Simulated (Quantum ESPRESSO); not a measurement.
Worked example: self-consistent single point of MgF2 (P4_2/mnm, 6 atoms in the cell) in Quantum ESPRESSO.

Method: PBE, PSlibrary PAW (PBE) pseudopotentials (plane waves; Quantum ESPRESSO 7.5).

```yaml
crystal:
  lattice:
    - [4.71258, 0.00000, 0.00000]
    - [0.00000, 4.71258, 0.00000]
    - [0.00000, 0.00000, 3.11209]
  atoms:
    - { symbol: Mg, position: [0.50000, 0.50000, 0.50000] }
    - { symbol: Mg, position: [0.00000, 0.00000, 0.00000] }
    - { symbol: F, position: [0.69708, 0.69708, 0.00000] }
    - { symbol: F, position: [0.30292, 0.30292, 0.00000] }
    - { symbol: F, position: [0.80292, 0.19708, 0.50000] }
    - { symbol: F, position: [0.19708, 0.80292, 0.50000] }
```

Reference input (self-consistent single point, DFT, PBE, plane waves, SSSP 1.1.2 efficiency (PBE) pseudopotentials): ecutwfc = 40 Ry; ecutrho = 320 Ry; occupations = smearing; smearing = gaussian; degauss = 0.0036749 Ry; potentials = {Mg: Mg.pbe-n-kjpaw_psl.0.3.0.UPF, F: f_pbe_v1.4.uspp.F.UPF}; K_POINTS = automatic 7 7 11 0 0 0; conv_thr = 1e-10 Ry. This run's input differs from it in these lines:

```diff
@@ -12,4 +12,4 @@
  ntyp = 2,
- ecutwfc = 40,
- ecutrho = 320,
+ ecutwfc = 110,
+ ecutrho = 660,
  occupations = 'smearing',
@@ -22,4 +22,4 @@
 ATOMIC_SPECIES
-Mg    24.3050  Mg.pbe-n-kjpaw_psl.0.3.0.UPF
-F     18.9984  f_pbe_v1.4.uspp.F.UPF
+Mg    24.3050  Mg.pbe-spn-kjpaw_psl.1.0.0.UPF
+F     18.9984  F.pbe-n-kjpaw_psl.1.0.0.UPF
 CELL_PARAMETERS angstrom
```

Output (repeated stretches shortened):

```
     Self-consistent Calculation

     iteration #  1     ecut=   110.00 Ry     beta= 0.70

     total energy              =    -520.85127332 Ry
     estimated scf accuracy    <       0.69536667 Ry

     iteration #  2     ecut=   110.00 Ry     beta= 0.70

     total energy              =    -521.06926471 Ry
     estimated scf accuracy    <       0.52124419 Ry

     iteration #  3     ecut=   110.00 Ry     beta= 0.70

     total energy              =    -521.18124345 Ry
     estimated scf accuracy    <       0.00324710 Ry

   [... 5 blocks of this kind left out ...]

     iteration #  9     ecut=   110.00 Ry     beta= 0.70

     total energy              =    -521.19230128 Ry
     estimated scf accuracy    <          1.4E-10 Ry

     iteration # 10     ecut=   110.00 Ry     beta= 0.70
     End of self-consistent calculation

     the Fermi energy is     7.7220 ev

!    total energy              =    -521.19230128 Ry
     estimated scf accuracy    <          3.0E-11 Ry
     smearing contrib. (-TS)   =      -0.00000000 Ry
     internal energy E=F+TS    =    -521.19230128 Ry

     convergence has been achieved in  10 iterations

     Forces acting on atoms (cartesian axes, Ry/au):

     atom    1 type  1   force =     0.00000000    0.00000000   -0.00000000
     atom    2 type  1   force =     0.00000000    0.00000000    0.00000000
     atom    3 type  2   force =    -0.00158110   -0.00158110   -0.00000000
     atom    4 type  2   force =     0.00158110    0.00158110   -0.00000000
     atom    5 type  2   force =     0.00158110   -0.00158110    0.00000000
     atom    6 type  2   force =    -0.00158110    0.00158110    0.00000000

     Total force =     0.004472     Total SCF correction =     0.000000

          total   stress  (Ry/bohr**3)                   (kbar)     P=      -12.21
  -0.00007129   0.00000000   0.00000000          -10.49        0.00        0.00
   0.00000000  -0.00007129   0.00000000            0.00      -10.49        0.00
   0.00000000   0.00000000  -0.00010639            0.00        0.00      -15.65

   JOB DONE.
```

The run converged in 10 iterations. Against the reference run the pressure goes from -2.07 to -1.22 GPa, the largest force goes from 0.066 to 0.057 eV/Å and the gap on the mesh goes from 6.713 to 6.727 eV. The full log also holds: “c_bands:  1 eigenvalues not converged”.

The starting cell comes from a database of computed structures (which also holds hypothetical and non-ambient phases and stackings), without a prior relaxation at this level. Its lattice was rescaled by a random factor within 2.5 % of one.

Cost on one core of a shared machine: roughly 3 min.
